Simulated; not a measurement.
## CuAu under a change: uniaxial strain ε_xx = −2.00 %

The parent structure is CuAu (space group P4/mmm, No. 123; a = 2.869 Å, c = 3.645 Å; relaxed with 0.1 eV smearing). Axes: x, y, z lie along a, b, c of the conventional cell.

The change: uniaxial strain ε_xx = −2.00 %, all other strain components held at zero, atoms relaxed at fixed cell.

Computed with plane-wave PAW DFT at the PBE level (unnamed code 420 eV), no spin-orbit coupling. Γ-centred 20×20×16 mesh, Fermi–Dirac width 0.1 eV.

The volume per atom decreases by 0.30 Å³ to 14.71 Å³ and the space group changes from P4/mmm (No. 123) to Pmmm (No. 47). The shortest interatomic distance shrinks by 0.015 Å (2.727 Å → 2.712 Å) and the energy rises by 3.5 meV/atom. The pressure (mean of the normal stresses, compression positive) goes from zero to 3.1 GPa and the band gap is still zero. The stress (xx, yy, zz, yz, xz, xy; compression positive) comes out as (3.9, 2.6, 2.8, 0.0, 0.0, 0.0) GPa.

Final structure:

```
CELL_PARAMETERS angstrom
      2.81202     0.00000     0.00000
      0.00000     2.86941     0.00000
      0.00000     0.00000     3.64523
ATOMIC_POSITIONS crystal
  Cu 0.00000 0.00000 0.00000
  Au 0.50000 0.50000 0.50000
```

Stability against distortions was not tested. The final runs are not spin-polarised.
